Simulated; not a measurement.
Starting structure for F on the 1x1 (111) surface of fcc Cu, one in a 2x1 cell, started at the site 'top Cu'.

```xyz
9
Lattice="5.1336 0.0000 0.0000 -1.2834 2.2229 0.0000 0.0000 0.0000 25.5000" Properties=species:S:1:pos:R:3 pbc="T T T"
Cu     0.0000     1.4819     9.6433
Cu     2.5668     1.4819     9.6433
Cu     1.2834     0.7410    11.7147
Cu     3.8502     0.7410    11.7147
Cu     0.0000     0.0000    13.7853
Cu     2.5668     0.0000    13.7853
Cu     0.0000     1.4819    15.8567
Cu     2.5668     1.4819    15.8567
F      0.0000     1.4819    17.7967
```

Calculation: PBE (plane waves to 420 eV, PAW).

Set-up: 9 atoms, 6.2 Å thick at the start under the adsorbate (thin: gaps and levels are the slab's own); mesh 6x12x1; 0.1 eV smearing; dipole correction on; 4 atoms held, the rest relaxed; symmetry of the start imposed; no spin, no spin-orbit, no U, no dispersion correction. Held atoms (counted from 1): 1, 2, 3, 4.

Question: Which atoms move most when this structure relaxes, how far, and what energy is gained?

Answer: the energy falls by 0.78 eV. At the end it is bonded to 3 Cu. In PBE this state lies 0.04 eV over the lowest of the starts that converged ('hollow Cu-Cu-Cu over Cu at depth 4.1 Å'). Moves over a fifth of the largest (Å, atoms counted from 1):

```json
[
 {"atom": "F9", "Δx": "1.15", "Δy": "0.66", "Δz": "-0.53"}
]
```

Path of the relaxation:

| step | E − E_final (eV) | largest force component (eV/Å) |
|---|---|---|
| 1 | 0.782 | 1.854 |
| 3 | 0.619 | 1.028 |
| 4 | 0.576 | 0.202 |
| 6 | 0.387 | 0.529 |
| 7 | 0.203 | 0.513 |
| 9 | 0.016 | 0.117 |
| 10 | 0.003 | 0.039 |
| 12 | 0.000 | 0.003 |
